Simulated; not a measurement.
## Effect of uniaxial strain ε_xx = +1.20 % on SnO2

The reference is SnO$_{2}$ in the rutile structure (space group P4_2/mnm, No. 136; a = 4.828 Å, c = 3.238 Å). Axes: x, y, z lie along a, b, c of the conventional cell.

The change: uniaxial strain ε_xx = +1.20 %, all other strain components held at zero, atoms relaxed at fixed cell.

Level of theory: PBE, no spin-orbit coupling. Γ-centred 7×7×10 mesh, Fermi–Dirac width 0.05 eV.

The space group changes from P4_2/mnm (No. 136) to Pnnm (No. 58) and the shortest interatomic distance goes up by 0.004 Å, from 2.089 Å to 2.093 Å. The energy increases by 1.2 meV/atom and the pressure (mean of the normal stresses, compression positive) goes from zero to -18.3 kbar. The band gap decreases by 0.10 eV (0.68 eV → 0.58 eV) and the gap character is still direct at Γ. The electron mass changes from 0.16 mₑ along c, 0.17 mₑ across (at Γ) to 0.15 mₑ along z, 0.16 mₑ across (at Γ) and the valence-band top at Γ (three highest levels, from the VBM) changes from 0.00, -0.74, -0.74 eV to 0.00, -0.70, -0.76 eV. The stress (xx, yy, zz, yz, xz, xy; compression positive) amounts to (-2.45, -1.58, -1.47, 0.00, 0.00, 0.00) GPa.

Effective masses come from finite differences of ±0.01 Å⁻¹. Whether these cells are dynamically stable was not tested. k-point labels follow each cell's own Brillouin zone.
